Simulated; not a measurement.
The reference is Lu in the hcp (Mg type) structure (space group P6_3/mmc, No. 194; relaxed with 0.1 eV smearing).

```
Lu
1.0
    3.50616     0.00000     0.00000
   -1.75308     3.03643     0.00000
    0.00000     0.00000     5.48202
Lu
2
Direct
  0.66667   0.33333   0.75000
  0.33333   0.66667   0.25000
```

Cartesian axes are those of the cell as printed.

Method: PBE, no spin-orbit coupling.

The change: uniaxial strain ε_zz = −1.00 %, all other strain components held at zero, atoms relaxed at fixed cell.

Q: Predict the stress tensor and what it implies for the stiffness.

A: Stress of the strained cell less that of the base (GPa, compression positive):
```
    0.2     0.0     0.0
    0.0     0.2     0.0
    0.0     0.0     0.9
```

Then −Δσ_ii/ε with ε = -0.0100 gives relaxed-ion elastic constants: C33 ≈ 94 GPa.

No phonon test of stability was made.
